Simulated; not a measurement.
Consider CdSe in the zinc blende structure (space group F-43m, No. 216; a = 6.196 Å). Axes: x, y, z lie along the cube axes.

All numbers come from DFT with PBE, PAW potentials and a 420 eV plane-wave cutoff, no SOC.

Strains are applied to the cell and any free atomic positions relax; under biaxial strain the out-of-plane vector relaxes too.

One change was made to it. Results:

| quantity | base | after |
|---|---|---|
| energy relative to the base (free energy F) | 0 meV/atom | +4.1 meV/atom |
| electron mass | 0.052 mₑ (at Γ) | 0.058 mₑ out of plane, 0.053 mₑ in plane (at Γ) |
| pressure (mean of the normal stresses, compression positive) | -0.01 GPa | 0.90 GPa |
| valence-band top at Γ (three highest levels, from the VBM) | 0.00, 0.00, 0.00 eV | 0.00, 0.00, -0.14 eV |

Question: Name the change that was made.
A) biaxial strain −0.42 %, plane normal [111], relaxed out of plane
B) biaxial strain −1.25 %, plane normal [111], relaxed out of plane
C) biaxial strain −1.67 %, plane normal [111], relaxed out of plane

Answer: C, biaxial strain −1.67 %, plane normal [111], relaxed out of plane. For comparison, the energy relative to the base in the other runs: biaxial strain −0.42 %, plane normal [111], relaxed out of plane gives +0.3 meV/atom; biaxial strain −1.25 %, plane normal [111], relaxed out of plane gives +2.3 meV/atom.

The levels and masses belong to the bands next to the band gap. Masses are band curvatures over ±0.01 Å⁻¹ around the edge. Whether these cells are dynamically stable was not tested.
